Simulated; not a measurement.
Response to strain in CsSnI3

Take CsSnI₃ in the cubic perovskite structure (space group Pm-3m, No. 221; a = 6.1305 Å) as the base.

Strains are applied to the cell and any free atomic positions relax.

Method: PBEsol, PAW, cutoff 420 eV, without spin-orbit coupling.

Notes on the quantities. energy relative to the base: free energy F.

```csv
variant,volume per atom,energy relative to the base,pressure
base,46.08 Å³,0 meV/atom,0.00 GPa
isotropic strain +0.60 %,46.92 Å³,+0.8 meV/atom,-0.31 GPa
isotropic strain +1.20 %,47.76 Å³,+3.2 meV/atom,-0.59 GPa
isotropic strain +1.80 %,48.61 Å³,+7.1 meV/atom,-0.85 GPa
isotropic strain +2.40 %,49.48 Å³,+12 meV/atom,-1.09 GPa
isotropic strain +3.00 %,50.35 Å³,+19 meV/atom,-1.30 GPa
```

Whether these cells are dynamically stable was not tested. Many cubic perovskites are stable only at high temperature; tilts and polar distortions were not tested.
